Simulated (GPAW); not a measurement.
A relaxation of the atoms of rock-salt KBr (I4mm once one atom is displaced, 2 atoms in the cell) with GPAW.

Level of theory: PBE, LCAO dzp, GPAW PAW datasets PBE (gpaw-data 1.0.1) run with GPAW 25.7.0.

The change in words: one atom moved by 0.15 angstrom; convergence.density: default → 1e-05 e/electron; optimizer: default → BFGS; fmax: default → 0.02 eV/Å. Reference geometry:
```
KBr
1.0
    0.00000     3.28350     3.28350
    3.28350     0.00000     3.28350
    3.28350     3.28350     0.00000
K Br
1 1
Direct
  0.00000   0.00000   0.00000
  0.50000   0.50000   0.50000
```

Reference input (self-consistent single point, DFT PBE, LCAO dzp, GPAW PAW datasets PBE (gpaw-data 1.0.1)): mode = lcao; h = 0.18 Å; basis = dzp; xc = PBE; kpts = 3 3 3; mesh shift (steps) = 0 0 0; occupations.name = fermi-dirac; occupations.width = 0.01 eV; symmetry.symmorphic = false; symmetry.tolerance = 0.0005; maxiter = 150. This run's input differs from it in these lines:

```diff
@@ -1,2 +1,3 @@
 from ase import Atoms
+from ase.optimize import BFGS
 from gpaw import GPAW, FermiDirac
@@ -7,3 +8,3 @@
                     [3.283500, 3.283500, 0.000000]],
-              positions=[[0.000000, 0.000000, 0.000000],
+              positions=[[0.000000, 0.000000, 0.149997],
                          [3.283500, 3.283500, 3.283500]],
@@ -17,2 +18,3 @@
             occupations=FermiDirac(0.01),
+            convergence={'density': 1e-05},
             symmetry={'symmorphic': False, 'tolerance': 0.0005},
@@ -22,2 +24,8 @@
 atoms.calc = calc
+
+opt = BFGS(atoms, logfile='-')
+converged = opt.run(fmax=0.02, steps=40)
+print('Relaxation converged:', converged)
+print('Cell:', atoms.cell.cellpar().round(4))
+print(atoms.get_scaled_positions().round(5))
```

The program printed (abridged):

```
     iter     time        total  log10-change:
                         energy   eigst   dens
iter:   1 --:--:--    -5.791442        c
iter:   2 --:--:--    -5.786190        c -1.45
iter:   3 --:--:--    -5.776499        c -1.47
iter:   4 --:--:--    -5.776598        c -1.86
iter:   5 --:--:--    -5.775835c       c -2.79
iter:   6 --:--:--    -5.775700c       c -2.92
iter:   7 --:--:--    -5.775700c       c -3.36
iter:   8 --:--:--    -5.775707c       c -3.38
iter:   9 --:--:--    -5.775707c       c -5.21c
Converged after 9 iterations.

Dipole moment: (-1.855166, -1.855166, -5.430502) |e|*Ang

Energy contributions relative to reference atoms: (reference = -87284.500948)

Kinetic:        +14.713635
Potential:      -13.755577
External:        +0.000000
XC:              -6.852850
Entropy (-ST):   -0.000000
Local:           +0.119086
SIC:             +0.000000
--------------------------
Free energy:     -5.775707
Extrapolated:    -5.775707

Showing only first 2 kpts
 Kpt  Band  Eigenvalues  Occupancy
  0     6     -0.00314    2.00000
  0     7     -0.00164    2.00000
  0     8      4.35229    0.00000

  1     6     -0.63698    2.00000
  1     7     -0.31384    2.00000
  1     8      7.58076    0.00000

Fermi level: 1.88667

Gap: 4.354 eV
Transition (v -> c):
  (s=0, k=0, n=7, [0.00, 0.00, 0.00]) -> (s=0, k=0, n=8, [0.00, 0.00, 0.00])
   [... lines left out ...]
Atomic positions and initial magnetic moments
Free energy:     -5.777995
Fermi level: 1.88667
Gap: 4.354 eV
Atomic positions and initial magnetic moments
Free energy:     -5.795347
Fermi level: 1.88667
Gap: 4.351 eV
Atomic positions and initial magnetic moments
Free energy:     -5.795660
   [... lines left out ...]
  (s=0, k=0, n=7, [0.00, 0.00, 0.00]) -> (s=0, k=0, n=8, [0.00, 0.00, 0.00])
No difference between direct/indirect transitions

Forces in eV/Ang:
  0 K     0.00000   -0.00000   -0.01615
  1 Br    0.00000    0.00000   -0.01292

BFGS:    4 --:--:--       -5.795698        0.016150
Relaxation converged: True
Cell: [ 4.6436  4.6436  4.6436 60.     60.     60.    ]
[[0.01199 0.01199 0.98801]
 [0.51086 0.51086 0.48914]]
Energy (eV): -5.795698
```

The run converged. 

Summary of the result:
```
Property                                                      Value
-------------------------------------------------------  ----------
Free energy E − TS (from the program's reference atoms)  -5.7957 eV
Top of the valence band (on the code's own zero)            0.00 eV
Gap on the k-point mesh                                     4.35 eV
Largest force (vector length)                            0.016 eV/Å
Relaxation steps                                                  4
```

The starting cell has typed, rounded lattice constants, without a prior relaxation at this level. Its lattice was rescaled by up to half a per cent. For this run, on top of that: one atom moved by 0.15 angstrom. Values carry the incompleteness of an atom-centred basis. The atoms return almost to the rock-salt arrangement, with both shifted along z from the reference positions. The remaining forces on K and Br point the same way and don't cancel, so they are mostly an artefact of the real-space grid, not a pull between the atoms.

Cost on one core of a shared machine: roughly 3 min.
